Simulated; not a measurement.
Worked example: self-consistent single point of YAlSi (Cm, 6 atoms in the cell) in the unnamed code.

Method of the run: LDA (PW92), default PAW files made with PBE (plane waves; the unnamed code).

The change in words: lattice scaled by 0.98; kpoints.mp_grid.grid: 8 8 5 → 17 17 12; scf.occupations.width: 0.1 eV → 0.05 eV. Reference geometry:
```
CELL_PARAMETERS angstrom
      1.98017    -5.14346     0.00000
      1.98017     5.14346     0.00000
      0.00000     0.00000     5.67650
ATOMIC_POSITIONS crystal
  Y  0.30520 0.69480 0.25881
  Y  0.69480 0.30520 0.75000
  Al 0.00000 0.00000 0.50000
  Al 0.00000 0.00000 0.00000
  Si 0.40169 0.59831 0.75000
  Si 0.59831 0.40169 0.25000
```

Reference input (self-consistent single point, DFT, LDA (PW92), plane waves, default PAW files made with PBE): basis.ecutwfc = 420 eV; kpoints.mp_grid.grid = 8 8 5; hamiltonian.xc = lda; hamiltonian.pseudopotentials = {kind: paw} (the program's default PAW files); scf.occupations.method = fermi_dirac; scf.occupations.width = 0.1 eV. This run's input differs from it in these lines:

Unnamed-code input:
```diff
@@ -3,5 +3,5 @@
   lattice:
-    - [1.980174, -5.143463, 0.000000]
-    - [1.980174, 5.143463, 0.000000]
-    - [0.000000, 0.000000, 5.676505]
+    - [1.940571, -5.040594, 0.000000]
+    - [1.940571, 5.040594, 0.000000]
+    - [0.000000, 0.000000, 5.562975]
   atoms:
@@ -16,3 +16,3 @@
 kpoints:
-  mp_grid: { grid: [8, 8, 5] }
+  mp_grid: { grid: [17, 17, 12] }
 hamiltonian:
@@ -21,3 +21,3 @@
 scf:
-  occupations: { method: fermi_dirac, width: 0.1 eV }
+  occupations: { method: fermi_dirac, width: 0.05 eV }
 output:
```

Output (repeated stretches shortened):

```
SCF iter   1: F=—  HF=-9738.318290 eV  |F-HF|=—  |Δ(HF+E_count)|=         —  Δρ=5.15e-3  dr2=1.61e-2  ethr=1.77e-3  ⟨swp⟩=6.4  Hψ=118161  notcnv=0  defer=2
all-band conjugate gradients solve this SCF's bands
preconditioner: auto → Kerker (q_TF=auto, 2.269 Å⁻¹)
SCF iter   2: F=—  HF=-9738.315227 eV  |F-HF|=—  |Δ(HF+E_count)|=   3.06e-3  Δρ=2.89e-3  dr2=5.62e-3  ethr=4.49e-5  ⟨swp⟩=1.3  Hψ=30184  notcnv=0  defer=2
SCF iter   3: F=—  HF=-9738.313867 eV  |F-HF|=—  |Δ(HF+E_count)|=   1.36e-3  Δρ=3.42e-4  dr2=1.35e-4  ethr=1.56e-5  ⟨swp⟩=2.7  Hψ=39093  notcnv=0  defer=2
SCF iter   4: F=—  HF=-9738.313825 eV  |F-HF|=—  |Δ(HF+E_count)|=   4.10e-5  Δρ=7.30e-5  dr2=5.80e-6  ethr=3.75e-7  ⟨swp⟩=2.4  Hψ=27687  notcnv=0  defer=2
SCF iter   5: F=—  HF=-9738.313824 eV  |F-HF|=—  |Δ(HF+E_count)|=   1.74e-6  Δρ=1.05e-5  dr2=1.09e-7  ethr=1.61e-8  ⟨swp⟩=2.4  Hψ=31700  notcnv=0  defer=2
SCF iter   6: F=-9738.313824 eV  HF=-9738.313824 eV  |F-HF|=4.27e-9  |Δ(HF+E_count)|=   2.16e-8  Δρ=2.35e-6  dr2=7.37e-9  ethr=2.78e-10  ⟨swp⟩=5.8  Hψ=86047  notcnv=0
SCF 1 converged in 6 iterations: F = -9738.313824 eV  dr2 = 7.37e-9
Free energy (F): -9738.313824 eV
Internal energy: -9738.299142 eV  (E = F + TS)
E sigma→0 (E₀):  -9738.306483 eV
Entropy (-TS):   -0.014681 eV (-2.447 meV/atom)
Fermi energy:    10.664943 eV
--- Forces (eV/Å), atoms counted from 1 ---
  atom   1  Y      0.00000000     0.09536994    -0.42066654
  atom   2  Y      0.00000000    -0.08675099     0.11827266
  atom   3  Al     0.00000000    -0.04195444     0.04445295
  atom   4  Al     0.00000000     0.04028983     0.04581771
  atom   5  Si     0.00000000     0.10946517     0.19447717
  atom   6  Si     0.00000000    -0.11641950     0.01764827
--- Stress (GPa, compression-positive) ---
        4.116353       0.000000       0.000000
        0.000000       2.390732      -0.207898
        0.000000      -0.207898       3.511113
  P = ⅓ Tr σ = 3.3394 GPa (33.394 kbar)
  The stress holds the Pulay correction. Without it, at fixed plane waves, as pw.x and ABINIT print it: P = 3.3062 GPa
```

The run converged in 6 iterations. Against the reference run the free energy rises by 3.2 meV/atom. This rise is no measure of the compression alone, since the narrower smearing also takes the entropy term -TS from -10.5 to -2.4 meV/atom; the energy extrapolated to zero smearing (E₀) falls slightly, from -9738.3017 to -9738.3065 eV per cell, but the k-mesh changed as well, so so small a fall can't be put down to the compression either. The pressure goes from -2.72 to 3.34 GPa and the largest force goes from 0.352 to 0.431 eV/Å.

The starting cell comes from a database of computed structures (which also holds hypothetical and non-ambient phases and stackings), without a prior relaxation at this level. Its lattice was rescaled by up to half a per cent. One atom was moved a little off its site on purpose. For this run, on top of that: lattice scaled by 0.98. With a pressure of about 3 GPa the cell is away from its equilibrium volume at this level. The unnamed code's pressure includes its estimate of the finite-basis (Pulay) stress.

Cost on one core of a shared machine: roughly 3 min.
